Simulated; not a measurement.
For 2HA TaS2 (model structure) (like a known undistorted form, which takes a superstructure on cooling), LDA (PAW) gives:

```
Property               Value
------------------  --------
lattice constant a   3.270 Å
c axis length       11.549 Å
```

Problem. What does rVV10 (plane waves, PAW) give for the same quantities?

Solution. 
- lattice constant a: 3.362 Å (grows by 2.8 %)
- lattice parameter c: 12.141 Å (rises by 5.1 %)

Changes are worked out from the printed values.

Unless a cell is named, each level is at its own relaxed cell (LDA 17.83, rVV10 19.81 Å³/atom).

Levels without +SOC leave out spin–orbit coupling, which shifts energies and cells of such heavy elements.

The program's density-functional and Hartree–Fock values are scalar-relativistic unless marked +SOC, with PAW data made under PBE.

A model structure was made by putting elements into a prototype or built by hand; here it ended with the formula and space group of a phase in our tables.
